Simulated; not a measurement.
Troubleshooting the program: a failed run on TaAs (I4_1md, 4 atoms in the cell). The aim is a self-consistent single point with DFT, PBE, plane waves, PAW files.

This input was run:

Input:
```yaml
# TaAs
crystal:
  lattice:
    - [-1.717166, 1.717166, 5.852097]
    - [1.717166, -1.717166, 5.852097]
    - [1.717166, 1.717166, -5.852097]
  atoms:
    - { symbol: Ta, position_ang: [1.717166, 0.000000, 5.851746] }
    - { symbol: Ta, position_ang: [-0.000000, 0.000000, 8.777794] }
    - { symbol: As, position_ang: [1.717166, 0.000000, 0.967118] }
    - { symbol: As, position_ang: [-0.000000, 0.000000, 3.893166] }
basis:
  ecutwfc: 420.0 eV
kpoints:
  mp_grid: { grid: [9, 9, 9] }
hamiltonian:
  xc: pbe
  pseudopotentials: { paw: { folder: ./paw }, kind: paw }
scf:
  occupations: { method: cold, width: 0.136 eV }
  max_iter: 2
output:
  forces: true
  eigenvalues: true
  stress: true
```

Log, with long lists cut:

```
SCF iter   1: F=—  HF=-29581.338910 eV  |F-HF|=—  |Δ(HF+E_count)|=         —  Δρ=4.33e-2  dr2=1.44e0  ethr=2.56e-3  ⟨swp⟩=3.7  Hψ=23714  notcnv=0
all-band conjugate gradients solve this SCF's bands
preconditioner: auto → Kerker (q_TF=auto, 2.635 Å⁻¹)
SCF iter   2: F=—  HF=-29581.062766 eV  |F-HF|=—  |Δ(HF+E_count)|=   2.76e-1  S|Δr|=    0.00e0  Δρ=2.60e-2  dr2=5.00e-1  ethr=2.56e-3  ⟨swp⟩=4.0  Hψ=15838  notcnv=0
Error: did not converge after 2 iterations: dr2 = 5.00e-1 (threshold 1.00e-7), under the density mixer `msr1`, which `scf.mixing.algorithm: auto` chose by the deck's other keys (type `scf.mixing.algorithm: msr1` to keep it); raise `scf.max_iter`, which need not help a stalled SCF, or adjust the mixing (`scf.mixing`) or, under a smearing, its width (`scf.occupations.width`, in either direction: another width is another result); this SCF holds its density and magnetisation to the symmetry operations that it keeps, and cannot end on a state that breaks one of them: if the state sought breaks one, re-run with `crystal.symmetry.detect: false`, without `crystal.symmetry.time_reversal: [...]
```

### Question
What caused this, and what should be changed?

### Answer
The fault is an iteration limit that is too low. The loop is cut before its threshold is met, so whatever is printed at the end is not self-consistent. To fix it, raise the limit, or leave it to the default. The run ended unconverged after 2 iterations.

The sound input it was made from differs as follows (other fixes are possible):
```diff
-  max_iter: 2
```

With that input, the run converged in 8 iterations: free energy E − TS (on the zero of these files) -29580.9103 eV; Fermi level (on the code's own zero) 16.82 eV; pressure 3.73 GPa; largest force (vector length) 0.026 eV/Å (DFT, PBE, plane waves, PAW files).

On the sound input: the starting cell comes from a database of computed structures (which also holds hypothetical and non-ambient phases and stackings), without a prior relaxation at this level. Its lattice was rescaled by a random factor within 2.5 % of one. Spin polarisation is off. With a pressure of about 4 GPa the cell is away from its equilibrium volume at this level. The program's pressure includes its estimate of the finite-basis (Pulay) stress.
